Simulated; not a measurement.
Base system: WS2 in the 2H-MoS2 type structure (space group P6_3/mmc, No. 194; a = 3.1148 Å, c = 11.7735 Å; layered, stacked along the Cartesian z axis).

Calculations: unnamed code, PBEsol-D3(BJ), PAW, cutoff 420 eV, scalar-relativistic without spin-orbit coupling.

Base values:

| Item | Result |
|---|---|
| Volume per atom | 16.49 Å³ |

The change: Mo takes the place of S on all its sites; the structure is relaxed again.

What happens to the volume per atom?

The volume per atom falls by 1.155 Å³ (16.49 Å³ → 15.33 Å³).

No phonon test of stability was made. As relaxed here, Mo2W is a hypothetical phase, not in the database extracts checked. All final runs are without spin polarisation. Mo2W changed shape or symmetry markedly on relaxing and may have left the parent's structure type. The D3 term's C6 switches between coordination references near this geometry, which can add small steps to energies.
